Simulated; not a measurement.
A structure of fcc Cu (0 0 1) on silicon (0 0 1) (film strained to the substrate, faces as cut) off equilibrium:

```
CELL_PARAMETERS angstrom
      5.47000     0.00000     0.04971
      0.00000     5.47000    -0.01590
     -1.78126     1.96388    28.01866
ATOMIC_POSITIONS crystal
  Si 0.03977 0.93718 0.08039
  Si 0.53227 0.42879 0.07841
  Si 0.19438 0.26901 0.03160
  Si 0.86633 0.60450 0.03803
  Si 0.56558 0.90904 0.17820
  Si 0.06547 0.41112 0.17684
  Si 0.79581 0.16710 0.12844
  Si 0.31219 0.67851 0.12817
  Si 0.09000 0.88212 0.27526
  Si 0.59055 0.38213 0.27528
  Si 0.32778 0.14705 0.22635
  Si 0.83059 0.64487 0.22642
  Si 0.61168 0.85201 0.37307
  Si 0.11408 0.34944 0.37307
  Si 0.85189 0.11548 0.32418
  Si 0.35226 0.61608 0.32418
  Si 0.12632 0.81061 0.47131
  Si 0.64063 0.32415 0.47100
  Si 0.37384 0.08366 0.42273
  Si 0.87355 0.58272 0.42119
  Si 0.55068 0.87655 0.56595
  Si 0.21987 0.21054 0.56436
  Si 0.88479 0.04350 0.52102
  Si 0.39592 0.55110 0.51923
  Cu 0.00266 0.68278 0.69536
  Cu 0.60604 0.88091 0.69652
  Cu 0.80700 0.27899 0.69541
  Cu 0.40504 0.47947 0.69625
  Cu 0.20282 0.07909 0.69581
  Cu 0.08617 0.40396 0.62847
  Cu 0.68796 0.60626 0.62859
  Cu 0.89279 0.00836 0.61548
  Cu 0.50134 0.19802 0.62940
  Cu 0.28031 0.80339 0.62893
  Cu 0.04073 0.63591 0.83382
  Cu 0.64045 0.83566 0.83394
  Cu 0.84034 0.23576 0.83374
  Cu 0.44035 0.43595 0.83358
  Cu 0.24086 0.03575 0.83375
  Cu 0.12209 0.35754 0.76456
  Cu 0.72294 0.55723 0.76476
  Cu 0.92257 0.95751 0.76494
  Cu 0.52237 0.15740 0.76481
  Cu 0.32209 0.75728 0.76479
  Cu 0.08222 0.59367 0.96922
  Cu 0.67536 0.79697 0.97016
  Cu 0.87512 0.19447 0.97099
  Cu 0.48701 0.39237 0.97470
  Cu 0.27768 0.99533 0.97238
  Cu 0.16053 0.31474 0.90229
  Cu 0.75857 0.51385 0.90238
  Cu 0.96001 0.91609 0.90249
  Cu 0.55794 0.11551 0.90298
  Cu 0.36049 0.71444 0.90305
```

All values below come from PBE (plane waves to 420 eV, PAW). Spin–orbit coupling is left out; the runs are not spin-polarised. Its k-point mesh 5×5×1, Fermi–Dirac width 0.05 eV.

Q: What forces act on the atoms (eV/Å, in the order given), and what is the pressure?

A: 
```json
[
 {"atom": "Si1", "Fx": "-0.091", "Fy": "-0.144", "Fz": "-0.034"},
 {"atom": "Si2", "Fx": "0.037", "Fy": "-0.020", "Fz": "0.110"},
 {"atom": "Si3", "Fx": "-0.070", "Fy": "0.369", "Fz": "0.706"},
 {"atom": "Si4", "Fx": "-0.104", "Fy": "0.033", "Fz": "0.306"},
 {"atom": "Si5", "Fx": "0.012", "Fy": "-0.046", "Fz": "0.246"},
 {"atom": "Si6", "Fx": "-0.091", "Fy": "-0.002", "Fz": "-0.348"},
 {"atom": "Si7", "Fx": "-0.044", "Fy": "-0.025", "Fz": "0.143"},
 {"atom": "Si8", "Fx": "0.102", "Fy": "0.004", "Fz": "0.077"},
 {"atom": "Si9", "Fx": "-0.054", "Fy": "-0.035", "Fz": "0.011"},
 {"atom": "Si10", "Fx": "-0.007", "Fy": "0.014", "Fz": "-0.002"},
 {"atom": "Si11", "Fx": "0.041", "Fy": "-0.077", "Fz": "-0.004"},
 {"atom": "Si12", "Fx": "-0.019", "Fy": "0.002", "Fz": "-0.002"},
 {"atom": "Si13", "Fx": "-0.003", "Fy": "-0.031", "Fz": "0.053"},
 {"atom": "Si14", "Fx": "-0.030", "Fy": "0.041", "Fz": "-0.037"},
 {"atom": "Si15", "Fx": "-0.012", "Fy": "-0.051", "Fz": "0.001"},
 {"atom": "Si16", "Fx": "0.005", "Fy": "-0.020", "Fz": "-0.009"},
 {"atom": "Si17", "Fx": "-0.139", "Fy": "0.080", "Fz": "-0.104"},
 {"atom": "Si18", "Fx": "0.093", "Fy": "0.014", "Fz": "-0.032"},
 {"atom": "Si19", "Fx": "-0.093", "Fy": "-0.065", "Fz": "0.303"},
 {"atom": "Si20", "Fx": "0.027", "Fy": "-0.012", "Fz": "-0.198"},
 {"atom": "Si21", "Fx": "-0.016", "Fy": "0.278", "Fz": "-0.705"},
 {"atom": "Si22", "Fx": "0.185", "Fy": "-0.266", "Fz": "-0.621"},
 {"atom": "Si23", "Fx": "-0.019", "Fy": "-0.060", "Fz": "-0.273"},
 {"atom": "Si24", "Fx": "-0.109", "Fy": "-0.007", "Fz": "0.124"},
 {"atom": "Cu25", "Fx": "0.130", "Fy": "-0.006", "Fz": "0.002"},
 {"atom": "Cu26", "Fx": "0.053", "Fy": "0.019", "Fz": "0.155"},
 {"atom": "Cu27", "Fx": "-0.088", "Fy": "0.015", "Fz": "0.016"},
 {"atom": "Cu28", "Fx": "0.015", "Fy": "0.014", "Fz": "0.087"},
 {"atom": "Cu29", "Fx": "-0.056", "Fy": "-0.043", "Fz": "0.136"},
 {"atom": "Cu30", "Fx": "-0.072", "Fy": "0.084", "Fz": "0.338"},
 {"atom": "Cu31", "Fx": "0.130", "Fy": "-0.154", "Fz": "0.277"},
 {"atom": "Cu32", "Fx": "0.010", "Fy": "0.051", "Fz": "0.077"},
 {"atom": "Cu33", "Fx": "0.002", "Fy": "0.088", "Fz": "0.241"},
 {"atom": "Cu34", "Fx": "0.076", "Fy": "-0.073", "Fz": "0.174"},
 {"atom": "Cu35", "Fx": "-0.016", "Fy": "0.004", "Fz": "0.015"},
 {"atom": "Cu36", "Fx": "-0.019", "Fy": "0.003", "Fz": "0.027"},
 {"atom": "Cu37", "Fx": "0.030", "Fy": "-0.023", "Fz": "-0.052"},
 {"atom": "Cu38", "Fx": "-0.007", "Fy": "0.015", "Fz": "0.001"},
 {"atom": "Cu39", "Fx": "0.043", "Fy": "0.027", "Fz": "0.014"},
 {"atom": "Cu40", "Fx": "-0.017", "Fy": "-0.002", "Fz": "-0.037"},
 {"atom": "Cu41", "Fx": "0.036", "Fy": "0.022", "Fz": "0.002"},
 {"atom": "Cu42", "Fx": "0.000", "Fy": "-0.007", "Fz": "-0.015"},
 {"atom": "Cu43", "Fx": "-0.020", "Fy": "0.029", "Fz": "-0.025"},
 {"atom": "Cu44", "Fx": "0.019", "Fy": "0.007", "Fz": "0.030"},
 {"atom": "Cu45", "Fx": "0.048", "Fy": "0.027", "Fz": "-0.222"},
 {"atom": "Cu46", "Fx": "-0.060", "Fy": "0.108", "Fz": "-0.315"},
 {"atom": "Cu47", "Fx": "-0.016", "Fy": "-0.201", "Fz": "-0.159"},
 {"atom": "Cu48", "Fx": "0.042", "Fy": "0.099", "Fz": "0.029"},
 {"atom": "Cu49", "Fx": "0.123", "Fy": "-0.080", "Fz": "-0.238"},
 {"atom": "Cu50", "Fx": "0.021", "Fy": "0.037", "Fz": "-0.101"},
 {"atom": "Cu51", "Fx": "-0.079", "Fy": "-0.066", "Fz": "-0.134"},
 {"atom": "Cu52", "Fx": "0.030", "Fy": "-0.028", "Fz": "-0.079"},
 {"atom": "Cu53", "Fx": "0.129", "Fy": "0.007", "Fz": "0.019"},
 {"atom": "Cu54", "Fx": "-0.089", "Fy": "0.053", "Fz": "0.027"}
]
```

Pressure: 2.22 GPa.
